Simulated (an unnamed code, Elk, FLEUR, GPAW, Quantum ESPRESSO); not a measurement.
**Code comparison for LaSiNi₄ (Cmmm, 6 atoms in the cell)**

Self-consistent single point, at a second geometry (lattice scaled by 0.98). First geometry:

```yaml
crystal:
  lattice:
    - [2.60688, -4.11702, 0.00000]
    - [2.60688, 4.11702, 0.00000]
    - [0.00000, 0.00000, 3.94953]
  atoms:
    - { symbol: La, position: [0.00000, 0.00000, 0.00000] }
    - { symbol: Si, position: [0.50000, 0.50000, 0.50000] }
    - { symbol: Ni, position: [0.34245, 0.65755, 0.00000] }
    - { symbol: Ni, position: [0.65755, 0.34245, 0.00000] }
    - { symbol: Ni, position: [0.50000, 0.00000, 0.50000] }
    - { symbol: Ni, position: [0.00000, 0.50000, 0.50000] }
```

Shared settings, as the unnamed code writes them: kpoints.mp_grid.grid = 6 6 7; scf.occupations.method = fermi_dirac; scf.occupations.width = 0.1 eV. Potentials and cutoffs stand in the table.

| code | model | ΔF from the first geometry (meV/atom) | pressure (GPa) | largest force (eV/Å) | cutoff |
|---|---|---|---|---|---|
| Quantum ESPRESSO | LDA (PZ), GBRV 1.5 ultrasoft (LDA) pseudopotentials | -12.4 | 2.56 | 0.158 | 50 Ry |
| unnamed code | LDA (PW92), PAW files made with PBE | -14.1 | 2.27 | 0.156 | 420 eV |
| GPAW | LDA (Perdew-Wang 92), GPAW PAW datasets LDA (gpaw-data 1.0.1) | -8.1 | 3.68 | 0.182 | 800 eV |
| Elk | LDA (PW92), all-electron FP-LAPW, Elk's shipped species files, default APW+lo basis | -96.6 | – | – | rgkmax 7 |
| FLEUR | LDA (Vosko-Wilk-Nusair), all-electron FLAPW (FLEUR), scalar-relativistic valence | -12.9 | – | 0.132 | Kmax 4.1 1/bohr |

A dash marks a value that a program does not give, or that is left out as unsure.

On the unnamed code's run: spin polarisation is off.

The spread over the programs that give each value: ΔF from the first geometry within 88.5 meV/atom (nearly all of it due to Elk's value); pressure within 1.41 GPa; largest force within 0.050 eV/Å.

Elk and FLEUR treat all electrons, but the usual bases taken here (sphere radii, linearisation, local orbitals, empty states) were not tested for convergence, so the values are no reference for the others. Elk's ΔF of -96.6 meV/atom is a numerical artefact, most likely of its basis, and not a real energy change: the other four programs give -8.1 to -14.1 meV/atom, in line with the small pressures. The unnamed code's pressure is given at a fixed set of plane waves, as the other plane-wave codes print theirs; with its correction for the finite basis it is 2.32 GPa. The same LDA comes in different parametrisations, which differ slightly. In the pressure, GPAW (by 1.12) lies more than 1 GPa from the median of the plane-wave programs.

The starting cell comes from a database of computed structures (which also holds hypothetical and non-ambient phases and stackings), without a prior relaxation at this level. For this run, on top of that: lattice scaled by 0.98.

Keys are those of the unnamed code.
